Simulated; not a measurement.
Abridged output:

```
Relaxation: its limit of steps is 50 (relax.max_steps)
Pseudopotential: Tl, paw, valence charge 13
Pseudopotential: Br, paw, valence charge 7
Crystal: 2 atoms, lattice volume = 66.575 Å³
Basis set: ecut = 420 eV, 1321 PW (Γ), exchange–correlation on 60×60×60 points (8 copies of the dense FFT grid, shifted against one another)
Bands: 14, of which v1, the nominal top of the filled ones, is band 10 counted from 1 (9 counted from 0)
Symmetry: 8 space group operations
k-points: 105 of 512
Functional: x = pbe(κ = 0.804, μ = 0.2195149727645171), c = pbe(β = 0.06672455060314922)
SCF iter   1: F=—  HF=-14229.006586 eV  |F-HF|=—  |Δ(HF+E_count)|=         —  Δρ=7.68e-4  dr2=8.10e-4  ethr=1.77e-3  ⟨swp⟩=6.2  Hψ=8266  notcnv=0
SCF iter   2: F=—  HF=-14229.006066 eV  |F-HF|=—  |Δ(HF+E_count)|=   5.20e-4  Δρ=7.62e-4  dr2=8.21e-4  ethr=4.05e-6  ⟨swp⟩=3.4  Hψ=4042  notcnv=0
SCF 1 converged in 11 iterations: F = -14229.005844 eV  dr2 = 7.81e-11
relax step   1: F+E_penalty+E_count = -14229.00584370 eV  Δ(F+E_penalty+E_count) = +0.000e0 eV  max|allowed force component| = 7.889e-31 eV/Å  Δτ_max = 0.0000 Å  (11 SCF iters, accepted)
SCF converged after 11 iterations
Free energy (F): -14229.005844 eV
Internal energy: -14229.005844 eV  (E = F + TS)
E sigma→0 (E₀):  -14229.005844 eV
Fermi energy:    5.447500 eV
--- Forces (eV/Å), atoms counted from 1 ---
  atom   1  Tl     0.00000000    -0.00000000     0.00000000
  atom   2  Br     0.00000000     0.00000000     0.00000000
--- Stress (GPa, compression-positive) ---
        0.014501      -0.149751       0.000000
       -0.149751       0.014501       0.000000
        0.000000       0.000000       0.020847
  P = ⅓ Tr σ = 0.0166 GPa (0.166 kbar)
--- Relaxed structure (1 steps of the walk, 1 accepted, 0 SCFs on fresh bases) ---
  atoms:
    - { symbol: Tl, position: [0.0, 0.0, 0.0] }
    - { symbol: Br, position: [0.49999999999999994, 0.49999999999999994, 0.5] }
```

**Question.** What was computed, and what are the main results?

**Answer.** TlBr, 2 atoms in the cell, with PBE (PAW, without spin-orbit coupling). The last SCF converged to F = -14229.005844 eV, or -7114.5029 eV per atom, at a pressure of 0.02 GPa. The total energy compares only with runs of the same code, potentials and settings.

With Tl present, leaving out spin-orbit coupling can change the band edges. The cells carry an imposed strain or load. Stability against distortions was not tested. The cell was made from TlBr in the CsCl type structure (space group Pm-3m, No. 221) by this change: tensor shear ε_xy = +1.43 %.

Keys are those of the program.
